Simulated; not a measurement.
# AgI, response to strain

Base system: AgI in the zinc blende structure (space group F-43m, No. 216; a = 6.450 Å). Axes: x, y, z lie along the cube axes.

Strains are applied to the cell and any free atomic positions relax; under biaxial strain the out-of-plane vector relaxes too.

Computed with PBEsol, PAW, 420 eV (without spin-orbit coupling).

Notes on the quantities. energy relative to the base: free energy F; pressure: mean of the normal stresses, compression positive.

```json
[
 {"case": "base", "electron mass": "0.15 mₑ (at Γ)", "energy relative to the base": "0 meV/atom", "band gap": "1.20 eV", "pressure": "0.00 GPa", "volume per atom": "33.54 Å³"},
 {"case": "biaxial strain −1.78 %, plane normal [001], relaxed out of plane", "electron mass": "0.15 mₑ (at Γ)", "energy relative to the base": "+1.3 meV/atom", "band gap": "1.17 eV", "pressure": "0.23 GPa", "volume per atom": "33.29 Å³"},
 {"case": "biaxial strain +1.08 %, plane normal [001], relaxed out of plane", "electron mass": "0.15 mₑ (at Γ)", "energy relative to the base": "+0.4 meV/atom", "band gap": "1.17 eV", "pressure": "-0.12 GPa", "volume per atom": "33.65 Å³"},
 {"case": "biaxial strain +0.76 %, plane normal [111], relaxed out of plane", "electron mass": "0.16 mₑ out of plane, 0.15 mₑ in plane (at Γ)", "energy relative to the base": "+0.5 meV/atom", "band gap": "1.19 eV", "pressure": "-0.23 GPa", "volume per atom": "33.76 Å³"},
 {"case": "isotropic strain −4.80 %", "electron mass": "0.14 mₑ (at Γ)", "energy relative to the base": "+93 meV/atom", "band gap": "1.20 eV", "pressure": "7.53 GPa", "volume per atom": "28.94 Å³"},
 {"case": "isotropic strain −1.16 %", "electron mass": "0.15 mₑ (at Γ)", "energy relative to the base": "+4.6 meV/atom", "band gap": "1.19 eV", "pressure": "1.32 GPa", "volume per atom": "32.39 Å³"},
 {"case": "uniaxial strain ε_xx = −2.46 %", "electron mass": "0.15 mₑ (at Γ)", "energy relative to the base": "+2.5 meV/atom", "band gap": "1.17 eV", "pressure": "0.91 GPa", "volume per atom": "32.71 Å³"},
 {"case": "uniaxial strain ε_yy = −4.74 %", "electron mass": "0.15 mₑ (at Γ)", "energy relative to the base": "+9.7 meV/atom", "band gap": "1.14 eV", "pressure": "1.85 GPa", "volume per atom": "31.95 Å³"},
 {"case": "tensor shear ε_xz = +2.49 %", "electron mass": "–", "energy relative to the base": "+2.6 meV/atom", "band gap": "1.17 eV", "pressure": "-0.03 GPa", "volume per atom": "33.52 Å³"},
 {"case": "tensor shear ε_xy = +1.97 %", "electron mass": "–", "energy relative to the base": "+1.6 meV/atom", "band gap": "1.18 eV", "pressure": "-0.02 GPa", "volume per atom": "33.53 Å³"}
]
```

With I present, leaving out spin-orbit coupling can change the band edges. Effective masses come from finite differences of ±0.01 Å⁻¹. Stability against distortions was not tested.
